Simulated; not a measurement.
Starting geometry of a relaxation of a model of amorphous Si30N42 on hcp Ru (0001), as a machine-learned potential (CHGNet) left it. It is a model cell: composition and starting density were chosen by hand.

```
CELL_PARAMETERS angstrom
      8.16420     0.00000     0.00000
      0.00000     9.42721     0.00000
      0.00000     0.00000    19.56420
ATOMIC_POSITIONS crystal
  Ru 0.16242 0.06393 0.01815
  Ru 0.99950 0.31706 0.02047
  Ru 0.15877 0.58078 0.01943
  Ru 0.96923 0.82088 0.01941
  Ru 0.49848 0.07987 0.99626
  Ru 0.31436 0.30805 0.98758
  Ru 0.48891 0.56882 0.01303
  Ru 0.31034 0.82091 0.00318
  Ru 0.82123 0.07817 0.03093
  Ru 0.64070 0.32287 0.01381
  Ru 0.83298 0.56525 0.00868
  Ru 0.64155 0.81600 0.01976
  Ru 0.99427 0.16473 0.13409
  Ru 0.15521 0.42083 0.12666
  Ru 0.98662 0.65939 0.12779
  Ru 0.14861 0.91010 0.12525
  Ru 0.32741 0.16805 0.11605
  Ru 0.47502 0.41514 0.11974
  Ru 0.32756 0.67482 0.12544
  Ru 0.47522 0.92586 0.11783
  Ru 0.64940 0.16930 0.13361
  Ru 0.81153 0.41628 0.12258
  Ru 0.65989 0.66106 0.12761
  Ru 0.81018 0.91364 0.13491
  Ru 0.15850 0.08959 0.23839
  Ru 0.96935 0.33773 0.23386
  Ru 0.15192 0.58857 0.23921
  Ru 0.97987 0.83354 0.23895
  Ru 0.48145 0.08489 0.23813
  Ru 0.31071 0.32959 0.23220
  Ru 0.48578 0.58391 0.23567
  Ru 0.32113 0.84185 0.23571
  Ru 0.81559 0.08385 0.24449
  Ru 0.64176 0.33978 0.23902
  Ru 0.82269 0.58883 0.24208
  Ru 0.63514 0.83332 0.23801
  Ru 0.97374 0.16765 0.35029
  Ru 0.12995 0.41721 0.34326
  Ru 0.97846 0.67810 0.35567
  Ru 0.14584 0.92660 0.34463
  Ru 0.31340 0.18008 0.35357
  Ru 0.46163 0.42568 0.34777
  Ru 0.30756 0.67751 0.34757
  Ru 0.48390 0.92181 0.35673
  Ru 0.63780 0.16860 0.35639
  Ru 0.80760 0.42692 0.34977
  Ru 0.63526 0.67013 0.35419
  Ru 0.80586 0.91014 0.35221
  Si 0.82951 0.16510 0.64765
  Si 0.23034 0.17303 0.62572
  Si 0.81874 0.60798 0.50744
  Si 0.05482 0.59165 0.79804
  Si 0.58239 0.40318 0.45440
  Si 0.88118 0.08735 0.50667
  Si 0.01980 0.36292 0.56102
  Si 0.26346 0.68374 0.68234
  Si 0.72939 0.74937 0.84427
  Si 0.04395 0.15822 0.87656
  Si 0.91768 0.60320 0.65616
  Si 0.50920 0.27657 0.72512
  Si 0.53770 0.00602 0.81661
  Si 0.20683 0.15447 0.46492
  Si 0.77284 0.99770 0.92260
  Si 0.05351 0.81608 0.90494
  Si 0.37981 0.96315 0.71167
  Si 0.36353 0.73138 0.83000
  Si 0.49633 0.76779 0.45551
  Si 0.20063 0.58377 0.48344
  Si 0.03498 0.91706 0.63635
  Si 0.56420 0.45715 0.85283
  Si 0.87419 0.35053 0.76559
  Si 0.38102 0.43878 0.59651
  Si 0.53792 0.20046 0.53494
  Si 0.57464 0.71843 0.61318
  Si 0.71334 0.87159 0.70176
  Si 0.91116 0.43938 0.90820
  Si 0.22614 0.33664 0.83196
  Si 0.11448 0.84357 0.49172
  N  0.27317 0.50802 0.40993
  N  0.24354 0.64867 0.76651
  N  0.74629 0.70424 0.66625
  N  0.36717 0.89808 0.79547
  N  0.77059 0.48423 0.44762
  N  0.48691 0.10437 0.74464
  N  0.96177 0.50549 0.72900
  N  0.76645 0.41254 0.83687
  N  0.36614 0.30536 0.65887
  N  0.71640 0.81846 0.92437
  N  0.64417 0.71847 0.52824
  N  0.07853 0.73342 0.64878
  N  0.25942 0.76038 0.90574
  N  0.42643 0.37110 0.79608
  N  0.58545 0.07407 0.89448
  N  0.53280 0.38846 0.54326
  N  0.50930 0.42257 0.93921
  N  0.93897 0.71528 0.83854
  N  0.01316 0.23431 0.49468
  N  0.72603 0.13522 0.56902
  N  0.30139 0.74367 0.50293
  N  0.99635 0.94164 0.54971
  N  0.04646 0.24481 0.79356
  N  0.86408 0.99070 0.67627
  N  0.20014 0.45933 0.55075
  N  0.55362 0.63989 0.83467
  N  0.16835 0.97843 0.44001
  N  0.97225 0.98803 0.87903
  N  0.41304 0.60362 0.63490
  N  0.10858 0.47893 0.86257
  N  0.33302 0.13951 0.54619
  N  0.00504 0.68192 0.47230
  N  0.20798 0.00881 0.66632
  N  0.72939 0.28016 0.70638
  N  0.02645 0.24144 0.62894
  N  0.88732 0.50814 0.58045
  N  0.69468 0.88860 0.78819
  N  0.83315 0.06146 0.42000
  N  0.24272 0.21520 0.89807
  N  0.57938 0.21758 0.44985
  N  0.51706 0.87235 0.65948
  N  0.91976 0.25529 0.93065
```

Level of theory: PBE, scalar-relativistic without spin-orbit coupling (plane waves to 420 eV, PAW). Sampling: a 2×2×1 Γ-centred mesh; Fermi-Dirac width 0.1 eV; no spin polarisation. The cell may change along c alone.

Bonds are counted up to Ru-Ru 3.21 Å, Ru-Si 2.83 Å, Ru-N 2.39 Å, Si-Si 2.60 Å, Si-N 2.06 Å, N-N 1.70 Å. Two cations that share two anions don't count as bonded, nor two that share one unless they lie closer than Ru-Ru 3.12 Å, Ru-Si 2.75 Å, Si-Si 2.38 Å.

Problem. What does the relaxation do?

Solution. The energy falls by 40 meV/atom in 19 steps, and the largest force component goes from 1.83 to 0.023 eV/Å. The calculation finished and met its thresholds. The volume changes by -1.9 %, to 1477.1 Å³ (the energy change holds a step of up to some meV/atom where a fresh plane-wave basis is taken at the new cell). Stress components of up to 2.6 GPa stay. Mean coordination at one set of cut-offs (metal atoms count anions alone where O, N, F or Cl are present; crystal and film together): Ru 0.38 to 0.44, Si 4.03 to 4.17, N 3.10 to 3.19.

Problem. How do the atoms move (Å, apart from the cell's own change and a common shift)?

Solution. 
```csv
atom,dx,dy,dz
N79,0.48,0.06,0.45
N83,-0.49,0.26,-0.23
Ru6,0.27,0.27,0.44
Si53,-0.50,0.28,0.08
N118,-0.44,0.24,-0.27
Ru42,0.43,-0.07,-0.32
Ru38,0.43,0.06,0.06
N117,-0.28,-0.33,0.05
Ru47,0.38,-0.04,-0.12
Ru34,0.38,-0.06,-0.08
Ru10,0.37,0.12,-0.04
Ru9,0.26,0.19,-0.22
Ru1,0.24,0.28,-0.11
Ru26,0.37,0.00,0.08
Ru43,0.35,-0.13,0.04
Ru4,0.33,0.15,0.10
Ru12,0.33,0.11,0.06
Ru36,0.35,0.06,0.01
N91,-0.26,-0.21,0.08
Si56,-0.26,-0.21,-0.01
Ru18,0.32,0.05,0.05
Ru16,0.30,0.13,-0.01
Ru24,0.30,0.07,-0.10
Ru22,0.30,0.08,0.03
Ru48,0.30,0.00,-0.09
Ru8,0.22,0.13,0.17
Si58,-0.25,-0.17,-0.06
Ru46,0.30,0.01,-0.07
Ru33,0.27,0.04,-0.15
Ru40,0.31,0.00,-0.03
Ru3,0.19,0.16,-0.19
Si67,-0.21,0.20,0.10
N88,-0.29,-0.07,-0.05
Ru7,0.24,0.18,0.04
Ru20,0.29,-0.04,0.09
N106,-0.26,-0.15,-0.06
Ru41,0.29,0.02,0.07
Ru28,0.30,0.04,0.00
Ru21,0.23,0.00,-0.19
Si77,-0.16,-0.23,0.11
Si64,-0.25,-0.12,-0.03
Ru5,0.14,0.02,0.24
N96,-0.22,-0.17,0.02
Ru37,0.27,0.06,0.00
Ru39,0.26,-0.02,-0.09
N114,-0.25,-0.04,-0.12
Ru45,0.26,0.03,-0.08
Ru29,0.27,0.02,0.02
N99,-0.15,0.13,0.18
N92,-0.15,-0.16,0.15
Ru11,0.19,0.18,0.04
Ru30,0.25,0.04,0.03
N120,-0.22,-0.10,0.09
Si57,-0.22,-0.12,-0.03
Si63,-0.22,-0.12,-0.07
Ru14,0.25,0.04,-0.05
Ru13,0.23,0.03,-0.10
Ru15,0.24,0.10,0.00
N103,-0.18,0.06,0.17
Si61,-0.22,-0.08,0.08
Ru44,0.20,-0.09,-0.11
N89,-0.24,-0.03,-0.05
Ru32,0.24,-0.04,0.00
N82,-0.21,-0.10,0.08
N98,-0.14,0.08,-0.17
N108,-0.16,-0.17,-0.02
Si65,-0.22,-0.07,0.03
Ru17,0.20,0.01,0.13
Si60,-0.19,-0.10,0.09
N101,-0.20,-0.12,-0.02
N104,-0.20,-0.12,0.01
Si59,-0.22,-0.04,-0.06
Ru27,0.23,0.01,-0.01
N115,-0.22,-0.07,0.03
Ru31,0.21,0.09,-0.01
Ru35,0.22,0.00,-0.06
Si66,-0.19,-0.11,0.06
N100,-0.22,-0.01,-0.03
Si51,-0.19,0.04,-0.10
N102,-0.22,0.01,-0.02
Si69,-0.22,-0.02,0.00
Si73,-0.16,0.06,-0.14
Si49,-0.21,-0.01,-0.04
N112,-0.21,-0.03,0.00
N84,-0.18,-0.11,0.03
N87,-0.18,-0.09,0.06
Si74,-0.21,0.01,0.00
Ru2,0.15,0.14,0.06
N90,-0.21,-0.02,0.00
Si52,-0.17,-0.12,-0.01
N109,-0.17,0.11,-0.05
N80,-0.18,-0.09,0.02
Ru23,0.19,0.07,0.01
N111,-0.20,-0.04,-0.01
N113,-0.20,-0.03,-0.03
Si75,-0.20,0.01,0.00
Ru25,0.20,0.01,-0.01
Si72,-0.15,-0.06,0.11
Si68,-0.04,0.08,0.17
N119,-0.19,0.01,-0.03
Si50,-0.18,-0.04,0.01
N105,-0.18,0.02,0.02
N85,-0.14,-0.08,-0.09
N81,-0.17,0.02,-0.05
Si55,-0.17,0.01,-0.02
Si71,-0.14,-0.08,-0.04
N107,-0.12,-0.06,0.09
Ru19,0.15,-0.02,-0.06
Si70,-0.12,-0.09,0.05
N94,-0.14,0.02,0.06
Si78,-0.15,0.00,0.02
Si76,-0.12,-0.08,0.01
N95,0.04,0.01,0.14
N116,-0.05,0.06,-0.11
N86,-0.11,-0.04,0.01
N93,-0.10,0.04,0.01
Si54,-0.07,0.02,-0.05
Si62,-0.08,-0.02,-0.02
N110,-0.06,-0.06,0.01
N97,-0.05,0.02,-0.05
```
